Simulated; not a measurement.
**PbO: response to strain**

Consider PbO (space group P4/nmm, No. 129; layered, stacked along the Cartesian z axis).

```
CELL_PARAMETERS angstrom
      4.03423     0.00000     0.00000
      0.00000     4.03423     0.00000
      0.00000     0.00000     4.99370
ATOMIC_POSITIONS crystal
  Pb 0.50000 0.00000 0.76226
  Pb 0.00000 0.50000 0.23774
  O  0.50000 0.50000 0.00000
  O  0.00000 0.00000 0.00000
```

Strains are applied to the cell and any free atomic positions relax.

Computed with PBE-D3(BJ), spin-orbit coupling left out.

```tsv
case	shortest interatomic distance	largest internal atomic displacement
base	2.341 Å	–
isotropic strain +1.20 %	2.354 Å	0.030 Å
isotropic strain +1.80 %	2.360 Å	0.045 Å
isotropic strain +2.40 %	2.367 Å	0.060 Å
isotropic strain +3.00 %	2.373 Å	[?]
```

Q: Some entries are withheld; estimate them.

A: 
- isotropic strain +3.00 %, largest internal atomic displacement: 0.076 Å

Stability against distortions was not tested. The D3 term's C6 switches between coordination references near this geometry, which can add small steps to energies.
